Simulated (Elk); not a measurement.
A self-consistent single point of BaMg2Sb2 (P-3m1, 5 atoms in the cell) with Elk.

Level of theory: PBEsol, all-electron FP-LAPW, Elk's shipped species files, APW+lo basis with extra local orbitals run with Elk 10.2.4.

```xyz
5
Lattice="4.7985 0.0000 0.0000 -2.3993 4.1557 0.0000 0.0000 0.0000 8.2059" Properties=species:S:1:pos:R:3 pbc="T T T"
Ba     0.0000     0.0000     0.0000
Mg     2.3993     1.3852     3.0908
Mg     0.0000     2.7704     5.1151
Sb     2.3993     1.3852     5.9945
Sb     0.0000     2.7704     2.2114
```

Reference input (self-consistent single point, DFT, LDA (PW92), all-electron FP-LAPW, Elk's shipped species files, APW+lo basis with extra local orbitals): rgkmax = 8; stype = 0; swidth = 0.0001 Ha; ngridk = 6 6 3; tforce = true; gmaxvr = 18 1/bohr; lmaxapw = 10; lmaxo = 8; nxlo = 2; lorbcnd = true; lradstp = 2; nrmtscf = 2. This run's input differs from it in these lines:

```diff
@@ -2,2 +2,5 @@
   0
+
+xctype
+  22
```

Output (repeated stretches shortened):

```
│ Self-consistent loop started │
│ Loop number : 1 │
 total energy                :     -21518.7546361
│ Loop number : 2 │
 total energy                :     -21518.4603353
RMS change in Kohn-Sham potential (target) :   0.3268539380     (  0.1000000000E-05)
Absolute change in total energy (target)   :   0.2943008066     (  0.1000000000E-03)
│ Loop number : 3 │
 total energy                :     -21515.6317280
RMS change in Kohn-Sham potential (target) :   0.2676153485     (  0.1000000000E-05)
Absolute change in total energy (target)   :    2.902182493     (  0.1000000000E-03)
│ Loop number : 4 │
   [... lines left out ...]
Absolute change in total energy (target)   :   0.6485892482E-03 (  0.1000000000E-03)
│ Loop number : 15 │
 total energy                :     -21497.8415752
RMS change in Kohn-Sham potential (target) :   0.7548738652E-07 (  0.1000000000E-05)
Absolute change in total energy (target)   :   0.1951607846E-03 (  0.1000000000E-03)
│ Loop number : 16 │
 total energy                :     -21497.8415774
RMS change in Kohn-Sham potential (target) :   0.2103940856E-07 (  0.1000000000E-05)
Absolute change in total energy (target)   :   0.4651720155E-04 (  0.1000000000E-03)
Convergence targets achieved

│ Loop number : 17 │

Energies :
 Fermi                       :     0.167669758133
 total energy                :     -21497.8415798

Density of states at Fermi energy :   0.8517046743E-05
 (states/Hartree/unit cell)

Estimated indirect band gap :   0.3024152984E-01
 from k-point      1 to k-point      4
Estimated direct band gap   :   0.5159719944E-01
 at k-point      1

Charges :
 core                        :    112.0000000
 valence                     :    70.00000000
 interstitial                :    9.137993909
 muffin-tins (core leakage)
  species :    1 (Ba)
   atom    1                 :    53.66351088     (  0.5351682226E-05)
  species :    2 (Mg)
   atom    1                 :    10.44024016     (  0.1332267630E-14)
   atom    2                 :    10.44024016     (  0.1332267630E-14)
   [... lines left out ...]
   total force               :     0.00000000    0.00000000    0.00256346
   total magnitude           :     0.00256346
  atom :    2
   Hellmann-Feynman          :    -0.00000000   -0.00000000   -0.03970925
   IBS                       :     0.00000000    0.00000000    0.03714579
   total force               :     0.00000000   -0.00000000   -0.00256346
   total magnitude           :     0.00256346
```

The run converged in 17 iterations. The count includes the last loop, which Elk runs after its targets are met. Against the reference run the largest force goes from 0.063 to 0.132 eV/Å and the gap on the mesh hardly changes (0.826 to 0.823 eV).

The starting cell comes from a database of computed structures (which also holds hypothetical and non-ambient phases and stackings), without a prior relaxation at this level. Spin-orbit coupling is off. Values depend on the basis (sphere radii, cutoffs, local orbitals), which need not be converged.

Cost on one core of a shared machine: roughly 3 min.
